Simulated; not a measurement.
# Response to strain in IrO2

The parent structure is IrO2 in the rutile structure (space group P4_2/mnm, No. 136; a = 4.4876 Å, c = 3.1617 Å). Axes: x, y, z lie along a, b, c of the conventional cell.

Strains are applied to the cell and any free atomic positions relax; under biaxial strain the out-of-plane vector relaxes too.

The values are results of r2SCAN (plane waves to 500 eV, PAW, no spin-orbit coupling), earlier PAW set, not measurements.

Notes on the quantities. pressure: mean of the normal stresses, compression positive.

| change | volume per atom | pressure |
|---|---|---|
| base | 10.61 Å³ | 0.0 GPa |
| biaxial strain +0.27 %, plane normal [001], relaxed out of plane | 10.65 Å³ | -0.9 GPa |
| biaxial strain +1.27 %, plane normal [001], relaxed out of plane | ___ | -3.9 GPa |
| biaxial strain +1.60 %, plane normal [001], relaxed out of plane | ___ | ___ |
| isotropic strain −0.58 % | 10.43 Å³ | 5.5 GPa |
| isotropic strain +1.02 % | 10.94 Å³ | ___ |

**Question.** Fill in the withheld entries from the trend.

**Answer.** 
- biaxial strain +1.27 %, plane normal [001], relaxed out of plane, volume per atom: 10.80 Å³
- biaxial strain +1.60 %, plane normal [001], relaxed out of plane, volume per atom: 10.84 Å³
- biaxial strain +1.60 %, plane normal [001], relaxed out of plane, pressure: -4.8 GPa
- isotropic strain +1.02 %, pressure: -8.6 GPa

Without a gap, meshes like the base's 11×11×15 leave anisotropic stresses uncertain by several tenths of a GPa, and small strain energies with them. No phonon test of stability was made. No Hubbard U is applied, and correlation can decide whether such a compound is a metal. The final runs are not spin-polarised.

The program is a quantum-chemistry and plane-wave code.
